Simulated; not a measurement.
**How the smallest direct gap on the k points sampled of TeO₂ (P2₁2₁2₁, No. 19) moves with the method**

No measured value is used here.

| level (code) | value (eV) | cell (Å³/atom) |
|---|---|---|
| LDA+SOC | 2.90 | 15.23 |
| rVV10 | ___ | 15.57 |
| r²SCAN-D4 | 3.65 | 15.36 |
| PBE0 | 5.34 | 16.37 |

**Question.** Fill in the missing entries.

**Answer.** 
- rVV10, value (eV): 2.93

At these levels the smallest gap is indirect and lower: LDA+SOC 2.76, rVV10 2.85, r²SCAN-D4 3.53, PBE0 4.98 eV. Computed values are for a static lattice. Levels without +SOC have no spin–orbit coupling; where heavier elements are present it shifts gaps, mostly down, and can invert bands.  Values are at the level's own relaxed cell; LDA+SOC at the measured cell. Cutoffs and k meshes differ between the levels. The program's density-functional and Hartree–Fock values are scalar-relativistic unless marked +SOC, with PAW data made under PBE.
